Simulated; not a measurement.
```xyz
16
Lattice="1.6101 -4.8167 -4.8146 4.8072 1.6061 4.8063 -4.8166 -4.8191 1.6118" Properties=species:S:1:pos:R:3 pbc="T T T"
W     -1.5993    -8.0176    -1.6090
W     -0.0101    -6.4294    -3.1957
Nb    -3.1998    -6.4300    -0.0071
W     -1.5894    -4.8185    -1.5991
W     -0.0067    -6.4190    -0.0093
W      1.5943    -4.8133    -1.5907
W     -1.5849    -4.7992     1.6033
W     -0.0076    -3.2396     0.0079
W      1.6049    -4.8164     1.6008
W      3.2132    -3.2154     0.0067
Nb    -0.0038     0.0194     0.0069
W     -0.0095    -3.2045     3.1980
Nb     1.5994    -1.6194     1.6056
W      4.8066    -1.6190     1.5863
W      1.5934    -1.6053     4.8122
Nb     3.2011     0.0009     3.2067
```

The mixing enthalpy is taken against the end members in the body-centred cubic type, relaxed in the same cell and mesh.

The numbers are results of PBE (plane waves to 420 eV, PAW), not measurements. Scalar-relativistic, without spin–orbit coupling; the runs are not spin-polarised; with elements this heavy it can move edges by tenths of an eV. Its k-point mesh 5×6×5, Fermi–Dirac width 0.05 eV.

**Question.** Give the composition and order of this alloy cell, and its volume, bond lengths and mixing enthalpy.

**Answer.** A 16-atom cell of (Nb,W) started in the body-centred cubic structure, site fractions Nb 0.250, W 0.750, short-range order 0.00 among the nearest mixed sites of the first mixed sublattice (0 is random, a negative value favours unlike neighbours), space group P1 at the end.
volume per atom: 16.54 Å³
The bonds below take in both the first and the second neighbours of the body-centred cubic structure, so their averages also depend on each pair's share of the two shells and don't rank the atoms by size.
W–W bonds (within 1.22 times the sum of covalent radii): 2.955 Å on average, from 2.732 to 3.235 (62)
Nb–W bonds (within 1.22 times the sum of covalent radii): 2.981 Å on average, from 2.752 to 3.259 (44)
Nb–Nb bonds (within 1.22 times the sum of covalent radii): 2.939 Å on average, from 2.785 to 3.224 (6)
mixing enthalpy per site of the mixed sublattice: -53 meV
departure of the mean lattice parameter from Vegard's line: -0.2 %
